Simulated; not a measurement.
**rocksalt MgS (Fm-3m) under uniaxial stress along [001]**

Cell and atoms are relaxed with PBEsol to each stress (compression positive); bands and masses by PBEsol with spin-orbit coupling, rigid bands (plane waves, PAW). Strains are changes of length against the unloaded cell.

```
CELL_PARAMETERS angstrom
      0.00000     2.59094     2.59094
      2.59094     0.00000     2.59094
      2.59094     2.59094     0.00000
ATOMIC_POSITIONS crystal
  Mg 0.00000 0.00000 0.00000
  S  0.50000 0.50000 0.50000
```

```
stress (GPa)  strain [001] (%)  strain [100] (%)  gap (eV)  mₑ* [001]  mₑ* [100]  mₕ* [001]  mₕ* [100]
------------  ----------------  ----------------  --------  ---------  ---------  ---------  ---------
-2.00                     1.62             -0.33     2.609       0.31       0.38       0.94       1.19
-1.00                     0.77             -0.16     2.655       0.31       0.38       1.11       1.21
0                            0                 0     2.697       0.35       0.35       1.19       1.19
1.00                     -0.71              0.16     2.663       0.44       0.32       1.27       1.14
2.00                     -1.37              0.30     2.630       0.50       0.31       1.28       1.08
```

[001] is the direction of the load; [010] strains as [100]. Masses are conductivity masses at 300 K in electron masses.

Problem. From the two loads next to zero, find the Young modulus and the ratio of transverse to axial strain.

Solution. Between -1.00 and 1.00 GPa the strain along [001] changes by -1.48 % and that along [100] by 0.32 %. The modulus is 2.00/0.0148 = 135 GPa and the ratio of the strains 0.22 (PBEsol, atoms relaxed). Along [001] C₁₁ = E(1 − ν)/((1 + ν)(1 − 2ν)) and C₁₂ = C₁₁ν/(1 − ν), which gives C₁₁ ≈ 153 GPa and C₁₂ ≈ 42 GPa.

Problem. Is the response still linear at the largest tension?

Solution. The modulus predicts 1.48 % at -2.00 GPa; the table has 1.62 %, so the crystal is softer there.

Problem. How fast does the gap move on either side of zero load?

Solution. Under tension, (2.655 − 2.697) eV over -1.00 GPa = 42 meV/GPa, or about -5.5 eV per unit strain; under compression, (2.630 − 2.697) eV over 2.00 GPa = -34 meV/GPa, or about 4.9 eV per unit strain. The two slopes part by 76 meV/GPa; gaps are resolved to about 0.01 eV, which allows 15 meV/GPa, so they differ, even in sign: the gap has a turning point near zero load.

Problem. Take the carrier density and the relaxation time as fixed, so that ρ ∝ m*. What gauge factor (Δρ/ρ)/ε follows for current along [001] at the loads next to zero?

Solution. electrons at -1.00 GPa: (0.31/0.35 − 1)/0.0077 ≈ -15; electrons at 1.00 GPa: (0.44/0.35 − 1)/-0.0071 ≈ -36. These are means over a finite load; the small-strain gauge factor differs, most where the load has already emptied the upper valleys or bands. Carriers and loads whose mass moves by under 10 % aren't resolved and aren't listed. The change of shape, which adds a term of order 1 to 2, and that of the scattering between valleys or bands are left out.

Masses are those of dilute carriers in rigid bands with one relaxation time, without polarons. Third decimals of gaps are kept for the arithmetic. Every relaxation keeps the rocksalt phase (space group I4/mmm under this load), so a transition, a distortion that breaks the symmetry or fracture can't show.
